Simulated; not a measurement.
Consider the following.

```xyz
8
Lattice="3.7345 0.0000 0.0000 -1.8673 3.2342 0.0000 0.0000 0.0000 15.8267" Properties=species:S:1:pos:R:3 pbc="T T T"
Ga     0.0000     2.1561     2.7453
Ga     1.8673     1.0781    10.6586
Ga     1.8673     1.0781    13.0814
Ga     0.0000     2.1561     5.1681
Se     0.0000     2.1561     9.4976
Se     1.8673     1.0781     1.5842
Se     1.8673     1.0781     6.3291
Se     0.0000     2.1561    14.2425
```

No spin polarisation.

The values are results of an electronic-structure code, r2SCAN+rVV10, PAW, cutoff 500 eV, spin-orbit coupling left out, earlier PAW set, not measurements. Γ-centred 10×10×2 mesh, Fermi–Dirac width 0.05 eV.

Q: Predict the valence-band top at Γ (three highest levels, from the VBM).

A: 0.00, -1.32, -1.32 eV.

Q: What is the computed gap character?

A: Indirect, Γ → M.

Q: What band gap does the calculation give?

A: 1.37 eV.

Q: Estimate the hole mass.

A: 0.11 mₑ along c, 1.4 mₑ across (at Γ).

Load acts through the strain it causes; cell and atoms are relaxed under it. Effective masses come from finite differences of ±0.01 Å⁻¹. Stability against distortions was not tested. The cell was made from GaSe in the beta-GaS type structure (space group P6_3/mmc, No. 194; layered, stacked along the Cartesian z axis) by this change: pressure 0.9 GPa.
